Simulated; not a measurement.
Output of an unnamed-code run (abridged):

```
WARN the atoms were moved onto the symmetric positions of the space group found under crystal.symmetry.tolerance 1.0e-5 (fractional …
WARN dft: RAYON_NUM_THREADS=1 ignored (pool sized by the plan → 1); use --threads N
Pseudopotentials: kind: paw
Pseudopotential: Cd, paw, valence charge 20
Pseudopotential: S, paw, valence charge 6
Crystal: 12 atoms, lattice volume = 661.839 Å³
Basis set: ecut = 420.4159175005146 eV, 12987 PW (Γ), exchange–correlation on 60×96×300 points (8 copies of the dense FFT grid, shifted against one another)
Bands: 94, of which v1, the nominal top of the filled ones, is band 78 counted from 1 (77 counted from 0)
Symmetry: 4 space group operations
Space group: Pmn21 (ITA 31), of the structure as read, at distance tolerance 8.7e-5 Å
k-points: 6 of 15 (time reversal used)
Initial density: superposition of atomic densities (neutral atoms: chi_scale 0, normalization atom)
Initial wavefunctions: pseudopotential atomic-orbital guess
Eigensolver: davidson
Functional: x = pbe(κ = 0.804, μ = 0.2195149727645171), c = pbe(β = 0.06672455060314922)
SCF iter   1: F=—  HF=-54949.709018 eV  |F-HF|=—  |Δ(HF+E_count)|=         —  Δρ=2.97e-2  dr2=1.45e1  ethr=3.10e-3  ⟨swp⟩=7.8  Hψ=2491  notcnv=0  defer=14
all-band conjugate gradients solve this SCF's bands
preconditioner: auto → Resta (q_TF=auto, 2.144 Å⁻¹)
SCF iter   2: F=—  HF=-54945.460078 eV  |F-HF|=—  |Δ(HF+E_count)|=    4.25e0  Δρ=1.16e-2  dr2=1.02e0  ethr=3.10e-3  ⟨swp⟩=3.2  Hψ=1119  notcnv=0  defer=53
SCF iter   3: F=—  HF=-54945.251352 eV  |F-HF|=—  |Δ(HF+E_count)|=   2.09e-1  Δρ=4.91e-3  dr2=1.50e-1  ethr=6.51e-4  ⟨swp⟩=3.5  Hψ=1027  notcnv=0  defer=53
SCF iter   4: F=—  HF=-54945.254031 eV  |F-HF|=—  |Δ(HF+E_count)|=   2.68e-3  Δρ=1.63e-3  dr2=1.50e-2  ethr=9.63e-5  ⟨swp⟩=2.0  Hψ=846  notcnv=0  defer=53
SCF iter   5: F=—  HF=-54945.253776 eV  |F-HF|=—  |Δ(HF+E_count)|=   2.55e-4  Δρ=3.04e-4  dr2=7.15e-4  ethr=9.63e-6  ⟨swp⟩=2.0  Hψ=1014  notcnv=0  defer=53
SCF iter   6: F=—  HF=-54945.254571 eV  |F-HF|=—  |Δ(HF+E_count)|=   7.95e-4  Δρ=1.29e-4  dr2=2.61e-4  ethr=4.58e-7  ⟨swp⟩=2.0  Hψ=827  notcnv=0  defer=53
SCF iter   7: F=—  HF=-54945.254552 eV  |F-HF|=—  |Δ(HF+E_count)|=   1.88e-5  Δρ=3.86e-5  dr2=1.73e-5  ethr=1.67e-7  ⟨swp⟩=2.0  Hψ=787  notcnv=0  defer=53
SCF iter   8: F=—  HF=-54945.255018 eV  |F-HF|=—  |Δ(HF+E_count)|=   4.66e-4  Δρ=1.08e-5  dr2=1.16e-6  ethr=1.11e-8  ⟨swp⟩=2.0  Hψ=811  notcnv=0  defer=53
SCF iter   9: F=—  HF=-54945.255020 eV  |F-HF|=—  |Δ(HF+E_count)|=   1.88e-6  Δρ=3.17e-6  dr2=1.27e-7  ethr=7.44e-10  ⟨swp⟩=2.0  Hψ=835  notcnv=0  defer=53
SCF iter  10: F=-54945.255020 eV  HF=-54945.255020 eV  |F-HF|=4.60e-9  |Δ(HF+E_count)|=   4.23e-8  Δρ=1.11e-6  dr2=1.13e-8  ethr=6.41e-11  ⟨swp⟩=18.8  Hψ=3251  notcnv=0
SCF 1 converged in 10 iterations: F = -54945.255020 eV  dr2 = 1.13e-8
SCF converged after 10 iterations
Free energy (F): -54945.255020 eV
Harris-Foulkes:  -54945.255020 eV  (|F-HF|=4.60e-9)
Internal energy: -54945.255020 eV  (E = F + TS)
E sigma→0 (E₀):  -54945.255020 eV
Fermi energy:    0.655570 eV
--- Per-component energies (eV) ---
  E_band       = -4080.322362
  E_kinetic    = 3264.225348
  E_local      = -103748.084284  (includes V_loc(G=0)·N_el)
  E_nonlocal   = 927.856821
  E_hartree    = 50270.993536
  E_xc         = -1466.385343
  E_vxc        = -1663.567997  (∫ρ·V_xc dr)
  E_paw        = -28247.422383  (= ΣΔE_a)
  E_vpaw       = -3402.745741  (= ΣTr[D̂ρ^β])
  E_aug_tail   = 0.002049  (compensation charges beyond the density's cutoff)
  E_ewald      = 24053.559237
  E_smearing   = -0.000000  (= −TS)
  E_closure    = -0.000000  (closes the sum)
  Σ components = -54945.255020   (vs F -54945.255020, Δ=0.00e0)
--- Forces (eV/Å), atoms counted from 1 ---
  atom   1  Cd    -0.00000000    -0.43686455    -0.43064110
  atom   2  Cd     0.00000000     0.96228481     0.97912690
  atom   3  Cd     0.00000000     0.15070106    -0.32653148
  atom   4  Cd     0.00000000     0.15070106     0.32653148
  atom   5  Cd     0.00000000     0.96228481    -0.97912690
  atom   6  Cd    -0.00000000    -0.43686455     0.43064110
  atom   7  S      0.00000000    -0.25004946    -0.78911176
  atom   8  S     -0.00000000    -0.37207609    -0.13192017
  atom   9  S      0.00000000    -0.05400140    -0.43546713
  atom  10  S      0.00000000    -0.05400140     0.43546713
  atom  11  S     -0.00000000    -0.37207609     0.13192017
  atom  12  S      0.00000000    -0.25004946     0.78911176
  max |Σ_I F_I| component: 1.12e-5 eV/Å
--- Stress (GPa, compression-positive) ---
       -1.247374       0.000000       0.000000
        0.000000      -1.758767       0.000000
        0.000000       0.000000      -0.173161
  P = ⅓ Tr σ = -1.0598 GPa (-10.598 kbar)
  The stress holds the Pulay correction. Without it, at fixed plane waves, as pw.x and ABINIT print it: P = -1.0723 GPa
--- Band table (eV; the first three rows and the last of 6) ---
  k-point 0: bands = ["-101.6322", "-101.6322", "-101.1913", "-101.1913", "-100.8256", "-100.8256", "-62.7728", "-62.7728", "-62.6655", "-62.6655", "-62.6437", "-62.6437", "-62.2699", "-62.2699", "-62.2500", "-62.2498", "-62.2495", "-62.2494", [...]
  k-point 1: bands = ["-101.6322", "-101.6322", "-101.1913", "-101.1913", "-100.8256", "-100.8256", "-62.7728", "-62.7728", "-62.6655", "-62.6655", "-62.6437", "-62.6437", "-62.2699", "-62.2699", "-62.2500", "-62.2499", "-62.2494", "-62.2494", [...]
  k-point 2: bands = ["-101.6322", "-101.6322", "-101.1913", "-101.1913", "-100.8256", "-100.8256", "-62.7728", "-62.7728", "-62.6656", "-62.6656", "-62.6437", "-62.6437", "-62.2699", "-62.2699", "-62.2500", "-62.2498", "-62.2495", "-62.2494", [...]
  k-point 5: bands = ["-101.6322", "-101.6322", "-101.1913", "-101.1913", "-100.8256", "-100.8256", "-62.7728", "-62.7728", "-62.6657", "-62.6657", "-62.6437", "-62.6437", "-62.2699", "-62.2699", "-62.2499", "-62.2499", "-62.2496", "-62.2496", [...]
```

The structure:

```xyz
12
Lattice="4.2601 0.0000 0.0000 0.0000 6.9281 0.0000 0.0000 0.0000 22.4241" Properties=species:S:1:pos:R:3 pbc="T T T"
Cd     0.0000     3.4656     8.2035
Cd     2.1301     0.0015     7.0000
Cd     2.1301     3.4656    11.8138
Cd     0.0000     0.0015    10.6104
Cd     0.0000     3.4656    15.4241
Cd     2.1301     0.0015    14.2207
S      0.0000     6.0744     8.2035
S      2.1301     2.6104     7.0000
S      2.1301     6.0744    11.8138
S      0.0000     2.6104    10.6104
S      0.0000     6.0744    15.4241
S      2.1301     2.6104    14.2207
```

Question: Reconstruct the input of this run.

Answer: Other spellings and defaults could give the same log, and not every line can be read from it. The input that was run (DFT, PBE, plane waves, PAW files):

Unnamed-code input:
```yaml
crystal:
  lattice:
    - [4.260138, 0.000000, 0.000000]
    - [0.000000, 6.928094, 0.000000]
    - [0.000000, 0.000000, 22.424100]
  atoms:
    - { symbol: Cd, position: [0.000000, 0.500220, 0.365834] }
    - { symbol: Cd, position: [0.500000, 0.000220, 0.312164] }
    - { symbol: Cd, position: [0.500000, 0.500220, 0.526835] }
    - { symbol: Cd, position: [0.000000, 0.000220, 0.473169] }
    - { symbol: Cd, position: [0.000000, 0.500220, 0.687836] }
    - { symbol: Cd, position: [0.500000, 0.000220, 0.634170] }
    - { symbol: S, position: [0.000000, 0.876780, 0.365834] }
    - { symbol: S, position: [0.500000, 0.376780, 0.312164] }
    - { symbol: S, position: [0.500000, 0.876780, 0.526835] }
    - { symbol: S, position: [0.000000, 0.376780, 0.473169] }
    - { symbol: S, position: [0.000000, 0.876780, 0.687836] }
    - { symbol: S, position: [0.500000, 0.376780, 0.634170] }
basis:
  ecutwfc: 30.9 Ry
kpoints:
  mp_grid: { grid: [5, 3, 1] }
hamiltonian:
  xc: pbe
  pseudopotentials: { paw: { folder: ./paw }, kind: paw }
scf:
  occupations: { method: gaussian, width: 0.0037 Ry }
output:
  forces: true
  eigenvalues: true
  stress: true
```

The starting cell comes from a database of computed structures (which also holds hypothetical and non-ambient phases and stackings), without a prior relaxation at this level. The slab is cut from that crystal, and its faces are unrelaxed. Its lattice was rescaled in the plane by a random factor within 2.5 % of one. Spin polarisation is off, though cut faces can carry moments; a gap of a slab can lie between surface states. Forces in this geometry exceed 1 eV/Å.

The unnamed code is a program for electronic structure.
